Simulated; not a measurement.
# BaHfO3: element substitutions

Base system: BaHfO₃ in the cubic perovskite structure (space group Pm-3m, No. 221; a = 4.206 Å).

Each row replaces one element on all its sites; cell and atoms are relaxed.

Levels (PAW): PBE (420 eV, no spin-orbit coupling); PBEsol (420 eV, no SOC).

The base cell above is that of PBE; each level relaxes its own structures.

```json
[
 {"case": "Hf → Ti", "band gap, PBE": "1.78 eV", "band gap, PBEsol": "___"},
 {"case": "O → Te", "band gap, PBE": "zero", "band gap, PBEsol": "___"},
 {"case": "O → F", "band gap, PBE": "zero", "band gap, PBEsol": "zero"}
]
```

Task: Complete the table.

Result: 
- Hf → Ti, band gap, PBEsol: 1.82 eV
- O → Te, band gap, PBEsol: zero

The two levels differ by at most a few hundredths of an eV. They put the cases in the same order.

BaHfF3 was run ferromagnetic; other magnetic orders were not ruled out. With Hf and Te present, leaving out spin-orbit coupling can change the band edges. No phonon test of stability was made. As relaxed here, BaHfTe3 and BaHfF3 are hypothetical phases, not in the database extracts checked. The base started in P4mm and relaxed to Pm-3m at this level. Spin-polarised in the final run: PBE BaHfF3 and PBEsol BaHfF3; the other runs are not. BaTiO3 started cubic and stayed cubic (Pm-3m), which is not the structure that it has at room temperature and ambient pressure. A zero or small gap of BaHfTe3 can be the functional's error rather than a property of the material.
